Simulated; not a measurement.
The parent structure is InSe in the beta-GaS type structure (space group P6_3/mmc, No. 194; a = 4.032 Å, c = 16.764 Å; layered, stacked along the Cartesian z axis).

Computed with an electronic-structure code, PBE-D3(BJ), PAW, cutoff 420 eV, scalar-relativistic without spin-orbit coupling.

Before the change:

The smallest direct gap is 0.37 eV and the In-plane lattice parameter a is 4.032 Å.

It is then changed as follows: a free-standing slab of 2 layers (4 atoms, 2 a layer) is cut normal to the stacking axis, with 15 Å of vacuum and the in-plane cell relaxed.

Task: Predict the new thickness between the outermost nuclei, smallest direct gap and in-plane lattice parameter a.

Result: The thickness between the outermost nuclei comes out as 5.38 Å; the smallest direct gap rises by 1.33 eV, from 0.37 eV to 1.70 eV; the in-plane lattice parameter a drops by 0.0045 Å, from 4.032 Å to 4.028 Å.

Whether these cells are dynamically stable was not tested.
